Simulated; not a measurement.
**Mg2Sn, response to strain**

Take Mg2Sn (space group Fm-3m, No. 225; relaxed with 0.1 eV smearing) as the base.

```
CELL_PARAMETERS angstrom
      0.00000     3.37356     3.37356
      3.37356     0.00000     3.37356
      3.37356     3.37356     0.00000
ATOMIC_POSITIONS crystal
  Mg 0.25000 0.25000 0.25000
  Mg 0.75000 0.75000 0.75000
  Sn 0.00000 0.00000 0.00000
```

Cartesian axes are those of the cell as printed.

Strains are applied to the cell and any free atomic positions relax; under biaxial strain the out-of-plane vector relaxes too.

Level of theory: PBEsol (PAW; 420 eV plane waves; without spin-orbit coupling).

Candidates:
(a) biaxial strain −1.25 %, plane normal [111], relaxed out of plane
(b) biaxial strain +1.67 %, plane normal [111], relaxed out of plane
(c) biaxial strain +2.08 %, plane normal [111], relaxed out of plane
(d) biaxial strain −2.50 %, plane normal [111], relaxed out of plane
(e) biaxial strain +0.83 %, plane normal [111], relaxed out of plane

Problem. Order them by out-of-plane strain, highest first.

Solution. (d) biaxial strain −2.50 %, plane normal [111], relaxed out of plane (+1.38 %), (a) biaxial strain −1.25 %, plane normal [111], relaxed out of plane (+0.68 %), (e) biaxial strain +0.83 %, plane normal [111], relaxed out of plane (-0.46 %), (b) biaxial strain +1.67 %, plane normal [111], relaxed out of plane (-0.88 %), (c) biaxial strain +2.08 %, plane normal [111], relaxed out of plane (-1.09 %)

Stability against distortions was not tested.
